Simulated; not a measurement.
Cell of AlN-ML on MoS2 (MoS2 trigonal-prismatic (1H); with S of the lower layer towards Al/N of the upper; facing atoms over hollows or bridges; AlN-ML a predicted or substrate-bound sheet, here free; layers strained to one cell), with its geometry taken from a PBE+D3(BJ) run:

```
CELL_PARAMETERS angstrom
      3.15398     0.00000     0.00000
     -1.57699     2.73143     0.00000
      0.00000     0.00000    24.47000
ATOMIC_POSITIONS crystal
  S  0.66667 0.33333 0.37297
  Mo 0.33333 0.66667 0.43706
  S  0.66667 0.33333 0.50105
  Al 0.33333 0.66667 0.62346
  N  0.00000 0.00000 0.62451
```

These are r2SCAN (plane waves to 500 eV, PAW) values and carry that method's errors. Spin–orbit coupling is left out; the runs are not spin-polarised. Its k-point mesh 12×12×1, Fermi–Dirac width 0.01 eV. A dipole correction is on.

Give the plane-averaged electrostatic potential energy of an electron along the normal (the smooth PAW potential), about its mean over the cell, from 5 Å under the lowest atom to 5 Å over the highest.

(z (Å), V (eV)): (4.214, 3.89); (4.350, 3.89); (4.486, 3.89); (4.622, 3.89); (4.758, 3.89); (4.894, 3.89); (5.030, 3.89); (5.166, 3.89); (5.302, 3.89); (5.438, 3.89); (5.574, 3.89); (5.710, 3.89); (5.846, 3.89); (5.982, 3.88); (6.118, 3.88); (6.253, 3.88); (6.389, 3.88); (6.525, 3.87); (6.661, 3.87); (6.797, 3.86); (6.933, 3.84); (7.069, 3.82); (7.205, 3.78); (7.341, 3.71); (7.477, 3.62); (7.613, 3.47); (7.749, 3.24); (7.885, 2.88); (8.021, 2.32); (8.157, 1.46); (8.293, 0.08); (8.429, -2.03); (8.565, -4.58); (8.700, -6.89); (8.836, -8.49); (8.972, -9.42); (9.108, -9.90); (9.244, -10.08); (9.380, -9.98); (9.516, -9.53); (9.652, -8.77); (9.788, -8.31); (9.924, -9.01); (10.060, -11.11); (10.196, -14.03); (10.332, -16.95); (10.468, -19.31); (10.604, -20.71); (10.740, -20.92); (10.876, -19.92); (11.011, -17.87); (11.147, -15.09); (11.283, -12.11); (11.419, -9.65); (11.555, -8.47); (11.691, -8.62); (11.827, -9.37); (11.963, -9.94); (12.099, -10.13); (12.235, -10.04); (12.371, -9.67); (12.507, -8.92); (12.643, -7.57); (12.779, -5.50); (12.915, -2.98); (13.051, -0.71); (13.187, 0.83); (13.323, 1.74); (13.459, 2.25); (13.594, 2.50); (13.730, 2.53); (13.866, 2.37); (14.002, 2.01); (14.138, 1.43); (14.274, 0.50); (14.410, -0.88); (14.546, -2.68); (14.682, -4.98); (14.818, -7.49); (14.954, -9.81); (15.090, -11.58); (15.226, -12.50); (15.362, -12.39); (15.498, -11.26); (15.634, -9.26); (15.770, -6.70); (15.905, -3.98); (16.041, -1.64); (16.177, 0.06); (16.313, 1.26); (16.449, 2.04); (16.585, 2.58); (16.721, 2.94); (16.857, 3.19); (16.993, 3.36); (17.129, 3.47); (17.265, 3.55); (17.401, 3.60); (17.537, 3.64); (17.673, 3.67); (17.809, 3.68); (17.945, 3.69); (18.081, 3.70); (18.217, 3.71); (18.352, 3.71); (18.488, 3.71); (18.624, 3.71); (18.760, 3.71); (18.896, 3.71); (19.032, 3.71); (19.168, 3.71); (19.304, 3.72); (19.440, 3.72); (19.576, 3.72); (19.712, 3.72); (19.848, 3.72); (19.984, 3.72); (20.120, 3.72); (20.256, 3.72)
